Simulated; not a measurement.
## A computed series for NiP: pressure series

Base system: NiP (space group Pbca, No. 61; a = 4.803 Å, b = 6.872 Å, c = 5.940 Å; non-magnetic).

Cell and atoms are relaxed at each pressure.

The values are results of PBEsol/PAW, scalar-relativistic without spin-orbit coupling, not measurements.

Notes on the quantities. enthalpy: H = E + PV relative to the base's energy.

```
variant           shortest interatomic distance       enthalpy     density
----------------  -----------------------------  -------------  ----------
base                                    2.220 Å              –  6.08 g/cm³
pressure −2 GPa                         2.229 Å  -0.15 eV/atom  6.00 g/cm³
pressure −1 GPa                         2.224 Å  -0.08 eV/atom  6.04 g/cm³
pressure 0.3 GPa                        2.219 Å  +0.02 eV/atom  6.09 g/cm³
pressure 0.7 GPa                        2.218 Å  +0.05 eV/atom  6.10 g/cm³
pressure 1.5 GPa                        2.215 Å  +0.11 eV/atom  6.13 g/cm³
pressure 3 GPa                          2.209 Å  +0.23 eV/atom  6.18 g/cm³
pressure 5 GPa                          2.201 Å  +0.38 eV/atom  6.24 g/cm³
pressure 7.5 GPa                        2.193 Å  +0.56 eV/atom  6.32 g/cm³
pressure 10 GPa                         2.185 Å  +0.74 eV/atom  6.40 g/cm³
```

Load acts through the strain it causes; cell and atoms are relaxed under it. Stability against distortions was not tested. Competing high-pressure phases were not computed. Seeded moments were not kept for the base. The final runs are not spin-polarised.
